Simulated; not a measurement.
**ZnS: thickness series**

The parent structure is ZnS in the zinc blende structure (space group F-43m, No. 216; a = 5.4434 Å). Axes: x, y, z lie along the cube axes.

Free-standing slabs (2 atom(s) a layer) normal to [110] with 15 Å of vacuum; in-plane cell held at bulk.

Levels (PAW): PBE (420 eV, no SOC); r2SCAN (500 eV, spin-orbit coupling left out).

The base cell above is that of PBE; each level relaxes its own structures.

```tsv
case	shift of the gap caused by the change, PBE	shift of the gap caused by the change, r2SCAN
1 layer	+0.34 eV	+0.15 eV
2 layers	+0.80 eV	+0.63 eV
3 layers	+0.41 eV	+0.16 eV
4 layers	+0.40 eV	+0.30 eV
5 layers	+0.32 eV	+0.24 eV
6 layers	+0.28 eV	+0.21 eV
7 layers	+0.24 eV	+0.18 eV
```

PBE lies above r2SCAN in every row, by 0.06 eV to 0.25 eV. They disagree on the order of 4 layers and 3 layers and of 6 more pairs.

No phonon test of stability was made.
